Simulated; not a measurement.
# A computed series for KTaO3: response to strain

Base system: KTaO3 in the cubic perovskite structure (space group Pm-3m, No. 221; a = 3.9893 Å). Axes: x, y, z lie along the cube axes.

Strains are applied to the cell; under biaxial strain the out-of-plane vector relaxes too. Symmetry fixes every atom's fractional position in these cells, so all are nonpolar: off-centre shifts of the ions, which tension can favour in KTaO3, were not allowed.

Method: r2SCAN, no SOC, earlier PAW set.

Notes on the quantities. pressure: mean of the normal stresses, compression positive.

```tsv
change	band gap	pressure	space group
base	2.64 eV	0.01 GPa	Pm-3m (No. 221)
biaxial strain −1.65 %, plane normal [001], relaxed out of plane	2.68 eV	6.26 GPa	P4/mmm (No. 123)
biaxial strain −0.97 %, plane normal [001], relaxed out of plane	2.67 eV	3.54 GPa	P4/mmm (No. 123)
uniaxial strain ε_yy = +4.86 %	2.45 eV	-8.20 GPa	P4/mmm (No. 123)
uniaxial strain ε_zz = +5.55 %	2.42 eV	…	P4/mmm (No. 123)
tensor shear ε_xz = +0.80 %	2.61 eV	0.02 GPa	Cmmm (No. 65)
tensor shear ε_xz = +3.87 %	2.42 eV	0.26 GPa	Cmmm (No. 65)
tensor shear ε_yz = +2.79 %	2.50 eV	0.14 GPa	Cmmm (No. 65)
```

### Question
Some entries are withheld; estimate them.

### Answer

- uniaxial strain ε_zz = +5.55 %, pressure: -9.09 GPa

Spin-orbit coupling, missing from the scalar runs, can matter with Ta. Whether these cells are dynamically stable was not tested.
